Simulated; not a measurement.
**A short convergence ladder for CaGaGeH (P3m1, 4 atoms in the cell)**

```yaml
crystal:
  lattice:
    - [4.13215, 0.00000, 0.00000]
    - [-2.06607, 3.57854, 0.00000]
    - [0.00000, 0.00000, 4.77483]
  atoms:
    - { symbol: Ca, position: [0.33333, 0.66667, 0.01048] }
    - { symbol: Ga, position: [0.00000, 0.00000, 0.56511] }
    - { symbol: Ge, position: [0.66667, 0.33333, 0.42438] }
    - { symbol: H, position: [0.00000, 0.00000, 0.92930] }
```

Base method: LDA (PW92), default PAW files made with PBE (plane waves).

Base settings: basis.ecutwfc = 420 eV; kpoints.mp_grid.grid = 7 7 5; hamiltonian.xc = lda; hamiltonian.pseudopotentials = {kind: paw} (the program's default PAW files); scf.occupations.method = fixed.

**The width of Fermi-Dirac smearing**

In this ladder: scf.occupations.method = fermi_dirac.

The mesh stays at the base's, so the ladder's end is converged at best in this setting alone.

Only quantities that move along the ladder and can be compared are tabulated.

| scf.occupations.width | free energy less the last step's (meV/atom) | pressure (GPa) | largest difference of a force vector from the last step's (eV/Å) |
|---|---|---|---|
| 1 eV | -430.67 | 0.99 | 0.085 |
| 0.5 eV | -58.24 | -3.08 | 0.097 |
| 0.2 eV | -2.52 | -4.05 | 0.015 |
| 0.1 eV | -0.18 | -4.09 | 0.000 |
| 0.02 eV | 0.00 | -4.09 | 0.000 |

Widest scf.occupations.width that holds the pressure within 0.1 GPa of the last step, with all finer ones: 0.2 eV; the step before is off by 1.0 GPa.

Widest scf.occupations.width that holds the forces within 0.005 eV/Å of the last step, with all finer ones: 0.1 eV; the step before is off by 0.015 eV/Å.

Widest scf.occupations.width that holds the free energy within 2 meV/atom of the last step, with all finer ones: 0.1 eV; the step before is off by 2.5 meV/atom.

On the base run: the starting cell comes from a database of computed structures (which also holds hypothetical and non-ambient phases and stackings), without a prior relaxation at this level. Its lattice was rescaled by up to half a per cent. One atom was moved a little off its site on purpose. In the base run, with a pressure of about -4 GPa the cell is away from its equilibrium volume at this level. The program's pressure includes its estimate of the finite-basis (Pulay) stress.

Keys are those of the program.
